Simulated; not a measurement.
The starting structures come from a database of crystals and need not be the phases stable at ambient conditions.

Inside the gap of an insulator the Bloch states are evanescent, with a wavenumber k + iκ along the transport direction.

Here is the system:

```xyz
6
Lattice="4.2800 0.0010 -0.0013 2.1390 3.7071 -0.0013 0.0032 0.0018 9.7700" Properties=species:S:1:pos:R:3 pbc="T T T"
Hg     3.5921     1.1918    -0.0013
Hg     5.7340     2.5172     6.5111
Hg     1.3771     0.0003     3.2564
Se     3.2683     1.7560     4.8837
Se     1.1271     1.9515     1.6277
Se     4.1686     3.7085     8.1397
```

Space group of this cell: P3_221. The cell was relaxed by PBE-D3(BJ); by PBEsol its mean pressure is -1.2 GPa.

Transport runs along the normal of the first two printed cell vectors, the (001) plane of the conventional cell.

No gap correction and no spin-orbit coupling; mid-gap values are interpolated between computed energies.

Q: State the band gap and the smallest decay constant κ at mid-gap according to PBEsol.

A: Gap 0.61 eV on a 12×12×4 mesh; κ = 0.155 1/Å, at (0.000, 0.500) of the in-plane reciprocal vectors. At the zone centre, at the nearest computed energy, the slowest state has κ = 0.26 1/Å.
